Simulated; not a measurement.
# Hypothetical P4_32_12 C, pressure series

Take C (space group P4_32_12, No. 96; a = 3.8019 Å, c = 4.6811 Å; a hypothetical phase, not in the database extracts checked) as the base.

Cell and atoms are relaxed at each pressure.

Level of theory: PBE (PAW, spin-orbit coupling left out).

Notes on the quantities. band gap: an upper bound: an edge found on the path is not a true extremum; the base alone.

| variant | c/a ratio | band gap | lattice parameter a |
|---|---|---|---|
| base | 1.231 | 4.97 eV | 3.802 Å |
| pressure −2 GPa | 1.232 | 4.95 eV | 3.808 Å |
| pressure −1 GPa | 1.232 | 4.96 eV | (withheld) |
| pressure 0.7 GPa | 1.231 | 4.98 eV | 3.800 Å |
| pressure 1.5 GPa | 1.231 | 4.98 eV | 3.798 Å |
| pressure 3 GPa | 1.230 | 5.00 eV | 3.793 Å |

What belongs in the blanks?


- pressure −1 GPa, lattice parameter a: 3.805 Å

Load acts through the strain it causes; cell and atoms are relaxed under it. Stability against distortions was not tested.
